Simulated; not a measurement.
The reference is GaN in the wurtzite structure (space group P6_3mc, No. 186; a = 3.183 Å, c = 5.186 Å).

Modification: hydrostatic tension (pressure −1 GPa).

Levels (PAW, earlier PAW set): PBEsol (420 eV, no spin-orbit coupling); PBEsol+SOC (420 eV, noncollinear with spin-orbit coupling).

The geometry is relaxed with PBEsol.

- PBEsol gap character = direct at Γ
- PBEsol lowest conduction level above the VBM at special points = Γ 1.84 eV; A 4.17 eV; L 4.28 eV; M 4.93 eV
- PBEsol valence-band top at Γ = 0.00, 0.00, -0.04 eV
- PBEsol electron mass = 0.15 mₑ along c, 0.17 mₑ across (at Γ)

With PBEsol+SOC at the same geometry, the gap character is still direct at Γ; the lowest conduction level above the VBM at special points stays Γ 1.84 eV; A 4.17 eV; L 4.28 eV; M 4.93 eV; the valence-band top at Γ (three highest Kramers pairs, from the VBM) changes from 0.00, 0.00, -0.04 eV to 0.00, -0.01, -0.05 eV; the electron mass stays 0.15 mₑ along c, 0.17 mₑ across (at Γ).

Single points use the geometry relaxed with PBEsol. The spin-orbit shifts are approximate. Load acts through the strain it causes; cell and atoms are relaxed under it. Effective masses come from finite differences of ±0.01 Å⁻¹. No phonon test of stability was made.
